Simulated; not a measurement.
Starting structure for the (100) surface of rock-salt TaC, Mg on all Ta sites of the top plane (bottom of the slab: a bare face, its two planes held).

```xyz
12
Lattice="3.1647 0.0000 0.0000 0.0000 3.1647 0.0000 0.0000 0.0000 27.5000" Properties=species:S:1:pos:R:3 pbc="T T T"
C      0.0000     0.0000     8.2425
Ta     1.5824     1.5824     8.2425
C      1.5824     1.5824    10.4803
Ta     0.0000     0.0000    10.4803
C      0.0000     0.0000    12.7181
Ta     1.5824     1.5824    12.7181
C      1.5824     1.5824    14.9559
Ta     0.0000     0.0000    14.9559
C      0.0000     0.0000    17.1937
Ta     1.5824     1.5824    17.1937
C      1.5824     1.5824    19.2575
Mg     0.0000     0.0000    19.2575
```

These are PBE (plane waves to 420 eV, PAW) values and carry that method's errors.

Model: 12-atom slab, 11.0 Å thick at the start, 12x12x1 mesh, Fermi-Dirac 0.1 eV, dipole correction, 4 atoms held, the rest relaxed; start symmetry kept, larger cells not searched; no spin, no spin-orbit, no U. Held atoms (counted from 1): 1, 2, 3, 4.

### Question
Which atoms move most when this structure relaxes, how far, and what energy is gained?

### Answer
the energy falls by 0.50 eV. In PBE it lies 0.33 eV a 1x1 cell over the lowest computed structure of the same composition (Mg on all Ta sites of the second plane). Moves over a fifth of the largest (Å, atoms counted from 1):

```csv
atom,Δx,Δy,Δz
Mg12,0.00,0.00,0.45
Ta10,0.00,0.00,0.31
C11,0.00,0.00,0.23
```

Path of the relaxation:

```csv
step,E − E_final (eV),largest force component (eV/Å)
1,0.500,2.255
2,0.242,1.293
3,0.092,0.849
4,0.008,0.219
5,0.000,0.068
6,0.000,0.043
7,0.000,0.003
```
